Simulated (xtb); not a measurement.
xtb 6.7.1, GFN2-xTB: Sr(acac)(k2OAc)(tmeda), 46 atoms. The geometry is a generated start, not checked to be a minimum at this level.

```json
{
  "run_flags": "--grad",
  "method": "GFN2-xTB",
  "--acc": "1 (default)",
  "--etemp (K)": "300 (default)",
  "basis_functions": "112",
  "valence_electrons": "114"
}
```

One run each on 1 thread. Values of broydamp tried: 0.02, 0.05, 0.1, 0.2, 0.4 (default), 0.6, 0.8, 1.

Question: How does the count of SCC iterations change with broydamp, and where is it least?

Answer: Fewest SCC iterations, within one of each other: 0.2 with 15, 0.4 (default) with 15. The count rises to 25 at 0.02. All converge to one solution.

| broydamp | SCC iterations | end |
|---|---|---|
| 0.02 | 25 | same solution |
| 0.05 | 22 | same solution |
| 0.1 | 19 | same solution |
| 0.2 | 15 | same solution |
| 0.4 (default) | 15 | same solution |
| 0.6 | 17 | same solution |
| 0.8 | 18 | same solution |
| 1 | 18 | same solution |
